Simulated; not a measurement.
A computed series for PbO: response to strain

Consider PbO (space group P4/nmm, No. 129; a = 4.034 Å, c = 4.994 Å; layered, stacked along the Cartesian z axis). Axes: x, y, z lie along a, b, c of the conventional cell.

Strains are applied to the cell with a and b held at the base's values, and any free atomic positions relax.

Calculations: PBE-D3(BJ), scalar-relativistic without spin-orbit coupling.

Notes on the quantities. band gap: an upper bound: an edge found on the path is not a true extremum; the base alone; pressure: mean of the normal stresses, compression positive; energy relative to the base: free energy F.

| change | band gap | shortest interatomic distance | pressure | energy relative to the base |
|---|---|---|---|---|
| base | 1.27 eV | 2.341 Å | 0.01 GPa | 0 meV/atom |
| uniaxial strain ε_zz = −2.40 % | 1.19 eV | 2.339 Å | ? | ? |
| uniaxial strain ε_zz = −1.20 % | 1.23 eV | 2.340 Å | ? | +0.2 meV/atom |
| uniaxial strain ε_zz = −0.60 % | 1.25 eV | 2.340 Å | ? | 0.0 meV/atom |

Q: Estimate the withheld entries: the energy from its trend with strain, and the pressures from the stiffness you would expect of such a layered crystal, since the table gives only the base's pressure.

A: 
- uniaxial strain ε_zz = −2.40 %, pressure: 0.48 GPa
- uniaxial strain ε_zz = −2.40 %, energy relative to the base: +0.8 meV/atom
- uniaxial strain ε_zz = −1.20 %, pressure: 0.24 GPa
- uniaxial strain ε_zz = −0.60 %, pressure: 0.12 GPa

Spin-orbit coupling, missing from the scalar runs, can matter with Pb. Whether these cells are dynamically stable was not tested. The program warned that a D3 coordination switch lies within reach, so dispersion energies are less smooth here.
